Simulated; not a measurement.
We consider zinc-blende ZnO (metastable phase), described by r²SCAN50 (PAW).

Run with plane-wave cutoff 520 eV, 8×8×8 k mesh, Fermi–Dirac smearing 0.01 eV, scalar-relativistic PAW data made under PBE.

Response to compression and expansion:

```csv
V (Å³/atom),P (GPa),direct gap at Γ (eV)
10.891,10.33,6.039
11.178,5.19,5.960
11.464,0.68,5.881
11.821,-4.16,5.783
12.038,-6.74,5.725
```

A straight line through the gaps at Γ against ln V gives a volume deformation potential dE_g(Γ)/d ln V of -3.1 eV: the gap at Γ widens under compression.

Measured, for comparison: band gap 3.27 eV (temperature not stated, not corrected to a static lattice, thin film (phase not grown in bulk); the source names no primary; as tabulated in Aras and Kılıç (2014), arXiv:1312.4272).

Note: the relaxation could not lower the start's symmetry, so the cell can be a saddle point above a distorted one.
